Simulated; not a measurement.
Starting structure for Pt on the 1x1 (10-10) surface of wurtzite ZnO (cut with top plane O + Zn), one in a 2x1 cell, started at the site 'top O'.

Host crystal: wurtzite ZnO, with a band gap (PBE, scalar-relativistic without spin-orbit coupling).

```yaml
crystal:
  lattice:
    - [6.55898, 0.00000, 0.00000]
    - [0.00000, 5.29379, 0.00000]
    - [0.00000, 0.00000, 28.50000]
  atoms:
    - { symbol: O, position: [0.25000, 0.37743, 0.33452] }
    - { symbol: O, position: [0.75000, 0.37743, 0.33452] }
    - { symbol: Zn, position: [0.25000, 0.03125, 0.34633] }
    - { symbol: Zn, position: [0.75000, 0.03125, 0.34633] }
    - { symbol: O, position: [0.00000, 0.87215, 0.36753] }
    - { symbol: O, position: [0.50000, 0.87215, 0.36753] }
    - { symbol: Zn, position: [0.00000, 0.49479, 0.36289] }
    - { symbol: Zn, position: [0.50000, 0.49479, 0.36289] }
    - { symbol: O, position: [0.00000, 0.37176, 0.43285] }
    - { symbol: O, position: [0.50000, 0.37176, 0.43285] }
    - { symbol: Zn, position: [0.00000, 0.99599, 0.43628] }
    - { symbol: Zn, position: [0.50000, 0.99599, 0.43628] }
    - { symbol: O, position: [0.25000, 0.87015, 0.46746] }
    - { symbol: O, position: [0.75000, 0.87015, 0.46746] }
    - { symbol: Zn, position: [0.25000, 0.49048, 0.46515] }
    - { symbol: Zn, position: [0.75000, 0.49048, 0.46515] }
    - { symbol: O, position: [0.25000, 0.37015, 0.53254] }
    - { symbol: O, position: [0.75000, 0.37015, 0.53254] }
    - { symbol: Zn, position: [0.25000, 0.99048, 0.53485] }
    - { symbol: Zn, position: [0.75000, 0.99048, 0.53485] }
    - { symbol: O, position: [0.00000, 0.87176, 0.56715] }
    - { symbol: O, position: [0.50000, 0.87176, 0.56715] }
    - { symbol: Zn, position: [0.00000, 0.49599, 0.56372] }
    - { symbol: Zn, position: [0.50000, 0.49599, 0.56372] }
    - { symbol: O, position: [0.00000, 0.37215, 0.63247] }
    - { symbol: O, position: [0.50000, 0.37215, 0.63247] }
    - { symbol: Zn, position: [0.00000, 0.99479, 0.63711] }
    - { symbol: Zn, position: [0.50000, 0.99479, 0.63711] }
    - { symbol: O, position: [0.25000, 0.87743, 0.66548] }
    - { symbol: O, position: [0.75000, 0.87743, 0.66548] }
    - { symbol: Zn, position: [0.25000, 0.53125, 0.65367] }
    - { symbol: Zn, position: [0.75000, 0.53125, 0.65367] }
    - { symbol: Pt, position: [0.25000, 0.87743, 0.73847] }
```

Level of theory: PBE (plane waves to 420 eV, PAW).

Set-up: 33 atoms, 9.4 Å thick at the start under the adsorbate (thin: gaps and levels are the slab's own); mesh 3x4x1; 0.01 eV smearing; dipole correction on; 16 atoms held, the rest relaxed; start symmetry kept, larger cells not searched; spin-polarised, no spin-orbit, no U, no dispersion correction. Held atoms (counted from 1): 1, 2, 3, 4, 5, 6, 7, 8, 9, 10, 11, 12, 13, 14, 15, 16.

### Question
Which atoms move most when this structure relaxes, how far, and what energy is gained?

### Answer
the energy falls by 1.14 eV. The run ends with a moment of 0.0 μB a cell. At the end it is bonded to O + Zn. In PBE this state lies 0.07 eV over the lowest of the starts that converged ('bridge Zn-Zn (span 3.3 Å) #2'). Moves over a fifth of the largest (Å, atoms counted from 1):

```tsv
atom	Δx	Δy	Δz
Zn31	0.00	-0.67	0.49
Pt33	0.00	-0.59	-0.44
O29	0.00	0.65	0.17
```

Path of the relaxation:

| step | E − E_final (eV) |
|---|---|
| 1 | 1.137 |
| 3 | 0.406 |
| 4 | 0.327 |
| 6 | 0.257 |
| 7 | 0.161 |
| 9 | 0.013 |
| 11 | 0.001 |
| 13 | 0.000 |
